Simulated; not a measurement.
zinc blende HgSe, (001) cell, strained to CdS (held in plane at the lattice of CdS): strain -5.34 and -5.34 % in plane, +7.44 % along the normal after relaxing.

```
CELL_PARAMETERS angstrom
      4.19022     0.00000     0.00000
      0.00000     4.19022     0.00000
      0.00000     0.00000     6.72615
ATOMIC_POSITIONS crystal
  Hg 0.00000 0.00000 0.00000
  Se 0.50000 0.00000 0.25000
  Hg 0.50000 0.50000 0.50000
  Se 0.00000 0.50000 0.75000
```

Levels used, each named beside its values: PBE (plane waves to 420 eV, PAW); PBE with spin-orbit coupling (plane waves to 420 eV, PAW); HSE06 (plane waves to 420 eV, PAW); HSE06 with spin-orbit coupling (plane waves to 420 eV, PAW). Geometries and values that name no level are of the first. Values not marked SOC have no spin–orbit coupling. Its k-point mesh 7×7×5, Fermi–Dirac width 0.01 eV. HSE06 ran on meshes of its own (5×5×3, 4×4×3); its edges and gaps are taken over the mesh and over extra points off it, mostly where PBE has its edges.

All levels ran on one geometry.

| level | mesh | gap (eV) | valence edge over the mean potential (eV) | conduction edge (eV) |
|---|---|---|---|---|
| PBE | 7×7×5 | closed, bands overlapping by 0.1 | – | – |
| HSE06 | 5×5×3 | ? | – | – |
| PBE+SOC | 7×7×5 | under 0.05 | – | – |
| HSE06+SOC | 4×4×3 | ? | – | – |

Problem. Complete the blanks.

Solution. 
- HSE06, gap (eV): under 0.05
- HSE06+SOC, gap (eV): 0.10
